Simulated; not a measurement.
Take Ba in the bcc (W type) structure (space group Im-3m, No. 229; a = 4.882 Å; relaxed with 0.1 eV smearing) as the base. Axes: x, y, z lie along the cube axes.

The values are results of PBEsol (PAW, no spin-orbit coupling), not measurements.

Base values:

| Quantity | Value |
|---|---|
| Shortest interatomic distance | 4.228 Å |

Modification: uniaxial strain ε_zz = −1.50 %, all other strain components held at zero, atoms relaxed at fixed cell.

Question: What does the calculation give for the shortest interatomic distance and stress after the change?

Answer: The shortest interatomic distance drops by 0.021 Å, from 4.228 Å to 4.207 Å; the stress (xx, yy, zz, yz, xz, xy; compression positive) amounts to (0.1, 0.1, 0.2, 0.0, 0.0, 0.0) GPa.

No phonon test of stability was made.
